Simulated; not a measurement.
Results of G0W0@PBEsol (unnamed code hard PAW, contour deformation, complete-basis limit) for NaSnN (P6₃mc, No. 186, 6 atoms in the cell; start COD 7100128).

Numerical settings: largest k mesh 9×9×2 (not extrapolated in the mesh).

Cell (measured lattice):

```
CELL_PARAMETERS angstrom
      3.33060     0.00000     0.00000
     -1.66530     2.88438     0.00000
      0.00000     0.00000    10.89190
ATOMIC_POSITIONS crystal
  Sn 0.00000 0.00000 0.00004
  Sn 0.00000 0.00000 0.50004
  Na 0.33333 0.66667 0.24660
  Na 0.66667 0.33333 0.74660
  N  0.66667 0.33333 0.09800
  N  0.33333 0.66667 0.59800
```

### Question
Estimate the band gap that the calculation returns.

### Answer

- band gap = 1.70 eV

Note: filled d or f shells below the valence bands can shift G0W0 gaps through exchange with them, which wasn't tested here; the correction to the complete basis was taken at k points off the band edges; the file's cell can be that of a phase stable at another temperature; cell and atoms aren't relaxed at this level; the gap holds a correction of +0.12 eV to the complete basis, taken at k points off the band edges.

Spin–orbit coupling is not included.

Computed values are for the static lattice.

Computing time: roughly 2.7 core-hours.
